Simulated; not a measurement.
## ZnF2: response to strain

Base system: ZnF₂ in the rutile structure (space group P4_2/mnm, No. 136).

```cif
data_F4Zn2
_chemical_formula_sum 'Zn2 F4'
_space_group_name_H-M_alt 'P42/mnm'
_space_group_IT_number 136
_space_group_name_Hall '-P 4n 2n'
_cell_length_a 4.80114
_cell_length_b 4.80114
_cell_length_c 3.17490
_cell_angle_alpha 90.000
_cell_angle_beta 90.000
_cell_angle_gamma 90.000
loop_
_atom_site_label
_atom_site_type_symbol
_atom_site_symmetry_multiplicity
_atom_site_Wyckoff_symbol
_atom_site_fract_x
_atom_site_fract_y
_atom_site_fract_z
_atom_site_occupancy
Zn1 Zn 2 a 0.00000 0.00000 0.00000 1
F1 F 4 f 0.30440 0.30440 0.00000 1
```

Strains are applied to the cell and any free atomic positions relax.

All numbers come from PBE, no spin-orbit coupling.

Notes on the quantities. energy relative to the base: free energy F.

| isotropic strain (%) | energy relative to the base (meV/atom) |
|---|---|
| -3 | 34.3 |
| -2.4 | 21.4 |
| -1.8 | 11.8 |
| -1.2 | ? |
| -0.6 | 1.3 |
| 0 | 0.0 |

Question: Fit ΔE = Aε² + Bε³ (ε in %) to the rows shown and predict the withheld row.

Answer: Least squares on the printed values gives A = 3.37 and B = -0.15 meV/atom (largest residual 0.1 meV/atom); this predicts 5.1 meV/atom, and the run gives 5.1 meV/atom, in agreement.

No phonon test of stability was made.
